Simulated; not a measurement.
A run: ZrS2 with a change (uniaxial strain ε_xx = +1.92 %); r2SCAN+rVV10/PAW, no SOC.

Input:

Input:
```yaml
crystal:
  lattice:
    - [3.7448476932, 0, 0]
    - [-1.8724238466, 3.182038104, 0]
    - [0, 0, 5.8602967481]
  atoms:
    - { symbol: Zr, position: [0, 0, 0] }
    - { symbol: S, position: [0.3333333333, 0.6666666667, 0.2461499697] }
    - { symbol: S, position: [0.6666666667, 0.3333333333, 0.7538500303] }
basis: { ecutwfc: 500, ecutrho_ratio: 4, xc_grid: 4, fft_grid_basis: typed }
kpoints: { mp_grid: { grid: [10, 10, 6] } }
hamiltonian:
  xc: r2scan
  dispersion: rvv10
  pseudopotentials: { kind: paw }
scf: { occupations: { method: fermi_dirac, width: 0.05 }, convergence: { dr2_threshold: 0.0000000003 } }
relax: { f_tol: 0.005, max_steps: 50 }
output: { forces: true, stress: true }
checkpoint: { write: state.ck, write_every: 1000 }
```

Output (explanatory and most iteration lines left out):

```
Relaxation: its limit of steps is 50 (relax.max_steps)
Pseudopotential: Zr, paw, valence charge 12
Pseudopotential: S, paw, valence charge 6
Crystal: 3 atoms, lattice volume = 69.833 Å³
Basis set: ecut = 500 eV, 1789 PW (Γ), exchange–correlation on 120×108×180 points (64 copies of the dense FFT grid, shifted against one another)
Bands: 16, of which v1, the nominal top of the filled ones, is band 12 counted from 1 (11 counted from 0)
Symmetry: 4 space group operations
Space group: C2/m (ITA 12), of the structure as read, at distance tolerance 4.1e-5 Å
k-points: 172 of 600
Functional: x = r2scan, c = r2scan + rvv10(b = 11.95, C = 0.0093); τ floored in thin density (d = 2e-4 eV/Å³)
SCF iter   1: F=—  HF=-6009.424607 eV  |F-HF|=—  |Δ(HF+E_count)|=         —  Δρ=7.34e-3  dr2=7.66e-2  dr2_τ=3.25e-2  ethr=1.77e-3  ⟨swp⟩=5.7  Hψ=15360  notcnv=0
SCF iter   2: F=—  HF=-6009.441667 eV  |F-HF|=—  |Δ(HF+E_count)|=   1.71e-2  Δρ=3.58e-3  dr2=9.98e-3  dr2_τ=1.28e-3  ethr=3.19e-4  ⟨swp⟩=3.0  Hψ=6863  notcnv=0
SCF 1 converged in 8 iterations: F = -6009.440582 eV  dr2 = 9.81e-11
relax step   1: F+E_penalty+E_count = -6009.44058246 eV  Δ(F+E_penalty+E_count) = +0.000e0 eV  max|allowed force component| = 1.809e-1 eV/Å  Δτ_max = 0.0000 Å  (8 SCF iters, accepted)
Crystal: 3 atoms, lattice volume = 69.833 Å³
SCF iter   1: F=—  HF=-6009.430168 eV  |F-HF|=—  |Δ(HF+E_count)|=         —  Δρ=1.67e-3  dr2=2.64e-3  dr2_τ=1.26e-2  ethr=9.59e-6  ⟨swp⟩=2.0  Hψ=11645  notcnv=0
SCF iter   2: F=—  HF=-6009.436874 eV  |F-HF|=—  |Δ(HF+E_count)|=   6.71e-3  Δρ=8.72e-4  dr2=5.88e-4  dr2_τ=3.11e-5  ethr=9.59e-6  ⟨swp⟩=2.0  Hψ=4816  notcnv=0
SCF 2 converged in 8 iterations: F = -6009.436854 eV  dr2 = 4.77e-11
relax step   2: F+E_penalty+E_count = -6009.43685352 eV  Δ(F+E_penalty+E_count) = +3.729e-3 eV  max|allowed force component| = 2.859e-1 eV/Å  Δτ_max = 0.0418 Å  (8 SCF iters, rejected (line search))
Crystal: 3 atoms, lattice volume = 69.833 Å³
SCF iter   1: F=—  HF=-6009.443691 eV  |F-HF|=—  |Δ(HF+E_count)|=         —  Δρ=9.33e-4  dr2=8.26e-4  dr2_τ=4.16e-3  ethr=3.63e-5  ⟨swp⟩=3.3  Hψ=8902  notcnv=0
SCF iter   2: F=—  HF=-6009.443878 eV  |F-HF|=—  |Δ(HF+E_count)|=   1.87e-4  Δρ=4.73e-4  dr2=1.71e-4  dr2_τ=1.00e-5  ethr=3.44e-6  ⟨swp⟩=2.0  Hψ=6108  notcnv=0
SCF 3 converged in 8 iterations: F = -6009.443878 eV  dr2 = 7.95e-12
relax step   3: F+E_penalty+E_count = -6009.44387836 eV  Δ(F+E_penalty+E_count) = -3.296e-3 eV  max|allowed force component| = 8.800e-3 eV/Å  Δτ_max = 0.0180 Å  (8 SCF iters, accepted)
Crystal: 3 atoms, lattice volume = 69.833 Å³
SCF iter   1: F=—  HF=-6009.443888 eV  |F-HF|=—  |Δ(HF+E_count)|=         —  Δρ=5.48e-5  dr2=2.75e-6  dr2_τ=8.31e-6  ethr=6.68e-8  ⟨swp⟩=2.3  Hψ=7430  notcnv=0
SCF iter   2: F=—  HF=-6009.443888 eV  |F-HF|=—  |Δ(HF+E_count)|=   1.52e-7  Δρ=3.05e-5  dr2=7.73e-7  dr2_τ=2.20e-8  ethr=1.15e-8  ⟨swp⟩=2.0  Hψ=5503  notcnv=0
SCF 4 converged in 5 iterations: F = -6009.443888 eV  dr2 = 2.54e-10
relax step   4: F+E_penalty+E_count = -6009.44388835 eV  Δ(F+E_penalty+E_count) = -9.991e-6 eV  max|allowed force component| = 5.649e-4 eV/Å  Δτ_max = 0.0011 Å  (5 SCF iters, accepted)
Crystal: 3 atoms, lattice volume = 69.833 Å³
SCF iter   1: F=—  HF=-6009.443888 eV  |F-HF|=—  |Δ(HF+E_count)|=         —  Δρ=5.52e-7  dr2=2.54e-10  dr2_τ=2.79e-11  ethr=1.06e-12  ⟨swp⟩=1.2  Hψ=16704  notcnv=0
SCF iter   2: F=-6009.443888 eV  HF=-6009.443888 eV  |F-HF|=4.91e-11  |Δ(HF+E_count)|=  2.57e-10  Δρ=3.26e-7  dr2=7.43e-11  dr2_τ=2.19e-12  ethr=1.06e-12  ⟨swp⟩=4.0  Hψ=8600  notcnv=0
SCF 5 converged in 2 iterations: F = -6009.443888 eV  dr2 = 7.43e-11
SCF converged after 2 iterations
Free energy (F): -6009.443888 eV
Internal energy: -6009.443888 eV  (E = F + TS)
E sigma→0 (E₀):  -6009.443888 eV
Entropy (-TS):   -0.000000 eV (-0.000 meV/atom)
Fermi energy:    7.240419 eV
--- Forces (eV/Å), atoms counted from 1 ---
  atom   1  Zr     0.00000000     0.00000000    -0.00000000
  atom   2  S     -0.00000000    -0.00057197    -0.00022821
  atom   3  S      0.00000000     0.00057197     0.00022821
--- Stress (GPa, compression-positive) ---
       -2.591074       0.000000       0.000000
        0.000000      -0.532937       0.048127
        0.000000       0.048127      -0.155868
  P = ⅓ Tr σ = -1.0933 GPa (-10.933 kbar)
--- Relaxed structure (4 steps of the walk, 3 accepted, 0 SCFs on fresh bases) ---
  atoms:
    - { symbol: Zr, position: [1.200005585684751e-34, 0.0, 1.3145613795148874e-34] }
    - { symbol: S, position: [0.33463523212907853, 0.6692704642581572, 0.24349703888067326] }
    - { symbol: S, position: [0.6653647678709216, 0.33072953574184294, 0.7565029611193268] }
```

Whether these cells are dynamically stable was not tested. The cell was made from ZrS$_{2}$ in the CdI2 type structure (space group P-3m1, No. 164; layered, stacked along the Cartesian z axis) by this change: uniaxial strain ε_xx = +1.92 %.
